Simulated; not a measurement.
Structure of amorphous In₉Ga₉Zn₉O₃₆Cu (periodic cell):

```
CELL_PARAMETERS angstrom
      9.13859    -0.12991     0.16987
     -0.12991     9.56620    -0.18019
      0.16987    -0.18019     9.61921
ATOMIC_POSITIONS crystal
  In 0.14247 0.81351 0.24622
  In 0.66195 0.77417 0.76958
  In 0.40093 0.67903 0.40905
  In 0.52420 0.85719 0.09322
  In 0.11001 0.36208 0.88105
  In 0.69204 0.48885 0.53671
  In 0.15061 0.03467 0.47348
  In 0.12013 0.18159 0.16416
  In 0.03487 0.63019 0.58365
  Ga 0.27133 0.96999 0.93126
  Ga 0.38479 0.31768 0.37400
  Ga 0.35486 0.84363 0.67426
  Ga 0.81387 0.71332 0.13800
  Ga 0.81532 0.84587 0.46430
  Ga 0.28061 0.52186 0.13974
  Ga 0.38606 0.19835 0.67741
  Ga 0.97523 0.02750 0.79645
  Ga 0.93541 0.42866 0.25634
  Zn 0.75430 0.44368 0.83032
  Zn 0.79495 0.05560 0.27510
  Zn 0.37768 0.53072 0.76165
  Zn 0.51524 0.99368 0.44538
  Zn 0.59284 0.48477 0.14727
  Zn 0.49181 0.20934 0.00029
  Zn 0.70497 0.12463 0.67139
  Zn 0.08185 0.68396 0.90852
  Zn 0.78290 0.19851 0.03754
  O  0.74701 0.84064 0.27697
  O  0.77891 0.54461 0.23376
  O  0.97116 0.17906 0.93137
  O  0.48921 0.48058 0.44330
  O  0.25601 0.55099 0.94374
  O  0.00904 0.71347 0.09730
  O  0.03259 0.00843 0.26872
  O  0.46539 0.65161 0.18197
  O  0.26316 0.66768 0.63102
  O  0.78017 0.32270 0.65020
  O  0.79890 0.69122 0.58336
  O  0.59100 0.55533 0.74463
  O  0.66628 0.36089 0.99436
  O  0.01493 0.12738 0.63220
  O  0.53380 0.17078 0.79362
  O  0.02381 0.82601 0.47063
  O  0.97416 0.53131 0.79592
  O  0.27083 0.16312 0.98180
  O  0.20156 0.60845 0.30969
  O  0.09508 0.40302 0.12404
  O  0.26933 0.35166 0.71347
  O  0.43389 0.85883 0.85324
  O  0.10267 0.88730 0.84999
  O  0.78680 0.96292 0.76635
  O  0.69635 0.74306 0.98819
  O  0.52906 0.81068 0.56755
  O  0.32968 0.89704 0.38787
  O  0.29924 0.90309 0.10534
  O  0.40565 0.36211 0.18105
  O  0.61837 0.06862 0.11434
  O  0.19262 0.23973 0.37830
  O  0.94105 0.45829 0.45475
  O  0.73055 0.02600 0.47855
  O  0.87592 0.24020 0.22429
  O  0.28283 0.02240 0.65992
  O  0.47184 0.19423 0.49123
  Cu 0.97117 0.29533 0.55467
```

Computed with PBE, scalar-relativistic without spin-orbit coupling (plane waves to 420 eV, PAW). Neutral PBE cell, which sets pressure and energy at the geometry relaxed on the zone centre alone: sampling: a 2×2×2 Γ-centred mesh; Fermi-Dirac width 0.02 eV; collinear spin, started from a total moment of 1 μB. In the spin-polarised cell the level spacing at the Fermi energy can part levels of unlike spin.

Preparation: random packing, a CHGNet melt and quench, and a DFT relaxation. O atoms were pushed apart under 1.9 Å during the dynamics, to hinder bonds among them. The hot cell started wider than the set density and was brought back towards it in steps. It is the lowest in DFT energy of 2 quenches. It is a model cell: composition and starting density were chosen by hand, and all elements were melted together. No dispersion term was used. Its density started from a set value of 5.95 and ended at 5.71 g/cm³. The simulated quench (nominally 210 K/ps over its main leg) is rapid and tends to freeze in more defects than a deposited or slowly cooled glass has. One small periodic cell is one sample of the glass; other quenches scatter about these values. Volume and shape were free in the relaxation.

Problem. Give the pressure and the spacing of the highest filled and lowest empty levels.

Solution. 
```yaml
Pressure on a 2×2×2 Γ-centred mesh: -0.03 GPa
Largest force and stress component on that mesh (the relaxation ran on the zone centre alone): 0.76 eV/Å and 0.3 GPa
Level spacing at the Fermi energy on a 2×2×2 Γ-centred mesh (PBE): within the smearing (under twice its width)
net_moment: 0.41 μB
```

Problem. At PBE and the zone centre, how localised are the states just below and above the Fermi level (participation number: the atoms over which a state spreads)?

Solution. The highest filled state is spread over 56.1 atoms' worth, largest on Cu64, with weights by element (charge in smoothed Voronoi cells) O 0.49, In 0.20, Zn 0.14. The lowest empty state is spread over 3.1 atoms' worth, largest on Cu64, with weights by element (charge in smoothed Voronoi cells) Cu 0.54, O 0.40, Ga 0.02.

At PBE the lowest empty state at the zone centre is localised, mostly on Cu and O. The spread-out state below it is the bottom of the conduction band, which is filled there, so the Fermi level doesn't lie in the gap between valence and conduction bands. The levels at the Fermi energy are partly filled. A closed spacing in one fast-quenched cell at PBE doesn't show the material to be a metal.

Neighbours within In-In 3.12 Å, In-Ga 2.90 Å, In-Zn 2.90 Å, In-O 2.84 Å, In-Cu 3.01 Å, Ga-Ga 2.68 Å, Ga-Zn 2.68 Å, Ga-O 2.26 Å, Ga-Cu 2.79 Å, Zn-Zn 2.68 Å, Zn-O 2.50 Å, Zn-Cu 2.79 Å, O-O 1.58 Å, O-Cu 2.38 Å, Cu-Cu 2.90 Å count as bonded. Two cations that share two anions don't count as bonded, nor two that share one unless they lie closer than In-In 3.04 Å, In-Ga 2.82 Å, In-Zn 2.82 Å, In-Cu 2.93 Å, Ga-Ga 2.61 Å, Ga-Zn 2.61 Å, Ga-Cu 2.72 Å, Zn-Zn 2.61 Å, Zn-Cu 2.72 Å, Cu-Cu 2.82 Å.

Added carriers, by PBE, scalar-relativistic without spin-orbit coupling on the zone centre alone. The neutral start bears force components of up to 0.76 eV/Å on the 2×2×2 mesh, so the relaxation energies and moves below hang on the zone-centre sampling and may change much on a denser mesh. Charged cells keep the cell fixed and stand in a uniform background, with no image correction, at a width of 0.01 eV; both have an even number of electrons and were run without spin polarisation, so no magnetic state was tried for the hole, though the neutral cell bears a moment. Each starts from the undistorted neutral geometry alone. PBE's self-interaction favours spread-out carriers, so it can miss traps that a hybrid finds.

Problem. What happens at PBE when the cell takes an extra electron and the atoms relax?

Solution. Relaxation lowers the charged cell by 0.40 eV. The largest moves are O58 0.26 Å, O37 0.20 Å, Cu64 0.15 Å, O42 0.13 Å. No bond crosses its cut-off with a change of over 0.15 Å (metal-metal contacts aside). Made neutral again at that geometry, the cell lies +0.36 eV from the neutral start.

Problem. What happens at PBE when the cell takes a hole and the atoms relax?

Solution. Relaxation lowers the charged cell by 0.03 eV. The largest moves are Cu64 0.05 Å, O30 0.03 Å, O37 0.03 Å, In8 0.02 Å. No bond crosses its cut-off with a change of over 0.15 Å (metal-metal contacts aside). Made neutral again at that geometry, the cell lies +0.03 eV from the neutral start.
